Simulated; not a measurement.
Structure of liquid or glassy (it is in mid-quench) W$_{20}$Si$_{10}$N$_{20}$ (periodic cell): The frame is taken from the quench, at a set temperature of 2392 K (mean kinetic temperature of the ramp that ends there 2569 K), run with the CHGNet potential and a short-range wall. N atoms were pushed apart under 1.9 Å during the dynamics, to hinder bonds among them. The volume is set by the preparation, not predicted. It is a model cell: composition and starting density were chosen by hand, and all elements were melted together. Formal charges leave 100 electrons over. Levels lie close to the Fermi energy in this frame, and no moments were tried. The stretch lasted under a few ps.

```xyz
50
Lattice="8.5624 0.0000 0.0000 0.0000 8.5624 0.0000 0.0000 0.0000 8.5624" Properties=species:S:1:pos:R:3 pbc="T T T"
W      5.2848     6.1984     7.0171
W      4.9838     2.7221     3.5610
W      6.1521     7.4187     0.4681
W      1.7682     2.1708     7.0399
W      0.3599     8.3126     2.7111
W      6.1463     4.4944     0.1004
W      0.5532     3.1425     0.8080
W      7.9607     6.7890     5.5959
W      1.7804     5.0441     8.4536
W      2.7776     6.6168     5.4378
W      3.9243     3.9361     6.7265
W      2.2848     7.0363     2.0194
W      2.6378     0.9156     4.5271
W      1.1468     3.5233     4.0233
W      0.3227     6.9179     8.2402
W      3.6455     8.4991     7.8197
W      5.6147     8.0805     2.9283
W      7.0295     3.9748     5.3440
W      3.2543     2.1006     0.6286
W      5.9358     1.9107     1.3175
Si     7.6564     1.0631     8.2188
Si     6.4956     8.5405     6.6809
Si     0.7075     0.1516     6.0609
Si     6.6015     0.9930     4.6265
Si     1.4697     0.6814     0.5555
Si     5.3655     5.7083     4.4536
Si     0.1915     5.3079     1.9045
Si     4.9078     5.8764     2.1262
Si     5.1175     1.9106     5.8802
Si     2.7703     4.8219     2.6358
N      1.5932     6.0860     6.6675
N      3.5834     5.4059     4.0552
N      8.4554     2.2237     4.8937
N      4.9334     2.8596     8.1269
N      6.5190     4.4636     3.5470
N      4.6559     0.0334     1.1669
N      2.6175     6.8964     0.1293
N      2.5728     3.1674     5.2301
N      4.0054     5.2150     8.1388
N      7.0923     5.9205     7.5344
N      1.7796     7.5157     4.0526
N      0.2291     3.5783     7.5050
N      4.6408     3.9874     1.8948
N      7.4972     7.5848     3.9250
N      8.0274     6.9085     1.4107
N      0.2241     5.0364     4.5825
N      7.4924     3.6162     1.5998
N      3.6467     8.2148     5.8189
N      7.5298     0.6533     1.3218
N      2.7434     2.1396     2.8509
```

Level of theory: PBE, scalar-relativistic without spin-orbit coupling (plane waves to 420 eV, PAW). Sampling: one k-point at (1/4, 1/4, 1/4); Fermi-Dirac width 0.1 eV; no spin polarisation. One k-point is coarse where levels lie close to the Fermi energy, as here: forces can move by some tenths of an eV/Å on a denser mesh.

What static pressure (without the ions' kinetic part) does the frame have on this sampling and cutoff?

7.95 GPa

List the forces that the calculation returns.


```tsv
atom	Fx	Fy	Fz
W1	-2.00	1.55	-4.69
W2	0.06	0.01	-1.71
W3	2.87	0.22	1.66
W4	-1.33	2.52	-2.35
W5	-1.68	0.31	-0.59
W6	-2.98	-1.52	1.33
W7	-0.28	-3.92	1.13
W8	0.59	-4.20	0.30
W9	5.60	-2.22	-1.90
W10	0.22	0.25	-1.86
W11	-0.31	-2.92	-0.95
W12	2.89	-0.21	-0.56
W13	1.12	0.57	-1.06
W14	-1.82	-1.71	0.61
W15	-0.42	3.96	-2.01
W16	-0.73	-2.32	0.55
W17	-1.30	0.18	1.14
W18	1.69	-0.79	-0.51
W19	2.03	3.54	1.91
W20	0.16	1.38	-0.09
Si21	2.20	1.05	-1.08
Si22	-1.28	0.06	0.23
Si23	-0.43	1.41	1.06
Si24	3.33	1.59	-2.33
Si25	-1.97	-2.07	0.03
Si26	-0.53	0.62	0.43
Si27	0.57	0.96	1.31
Si28	0.39	-1.05	-1.54
Si29	-1.19	0.50	2.45
Si30	0.11	-2.48	-1.53
N31	-3.09	-0.95	0.96
N32	1.57	-0.96	0.71
N33	-2.32	-0.07	-0.98
N34	1.03	-0.84	1.56
N35	-2.53	-1.49	2.25
N36	0.11	2.36	-0.30
N37	-0.23	3.18	-0.01
N38	0.32	-0.72	1.92
N39	-0.16	-1.06	0.72
N40	4.20	0.13	0.89
N41	-0.30	1.74	-1.82
N42	2.08	0.12	-0.41
N43	-0.79	0.91	0.21
N44	-1.27	1.10	-1.04
N45	-2.04	-1.87	1.35
N46	-0.51	1.23	1.22
N47	-2.36	1.07	-0.94
N48	1.26	1.37	1.45
N49	-1.74	0.11	2.31
N50	1.19	-0.60	0.57
```
(forces in eV/Å)
